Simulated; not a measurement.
# A computed series for MgSe: response to strain

The reference is MgSe in the rock salt structure (space group Fm-3m, No. 225).

```
CELL_PARAMETERS angstrom
      0.00000     2.69565     2.69565
      2.69565     0.00000     2.69565
      2.69565     2.69565     0.00000
ATOMIC_POSITIONS crystal
  Mg 0.00000 0.00000 0.00000
  Se 0.50000 0.50000 0.50000
```

Cartesian axes are those of the cell as printed.

Strains are applied to the cell and any free atomic positions relax; under biaxial strain the out-of-plane vector relaxes too.

Calculations: DFT with LDA, PAW potentials and a 420 eV plane-wave cutoff, without spin-orbit coupling.

Candidates:
(a) biaxial strain +0.83 %, plane normal [111], relaxed out of plane
(b) biaxial strain −1.25 %, plane normal [111], relaxed out of plane
(c) biaxial strain −1.67 %, plane normal [111], relaxed out of plane
(d) biaxial strain +1.25 %, plane normal [111], relaxed out of plane
(e) biaxial strain +2.08 %, plane normal [111], relaxed out of plane

Notes on the quantities. in-plane stress: mean in-plane stress (compression positive).

Problem. Estimate the in-plane stress of each in GPa, and list them from the highest to the lowest.

Solution. (c) biaxial strain −1.67 %, plane normal [111], relaxed out of plane (+2.6 GPa), (b) biaxial strain −1.25 %, plane normal [111], relaxed out of plane (+1.9 GPa), (a) biaxial strain +0.83 %, plane normal [111], relaxed out of plane (-1.2 GPa), (d) biaxial strain +1.25 %, plane normal [111], relaxed out of plane (-1.7 GPa), (e) biaxial strain +2.08 %, plane normal [111], relaxed out of plane (-2.8 GPa)

No phonon test of stability was made.
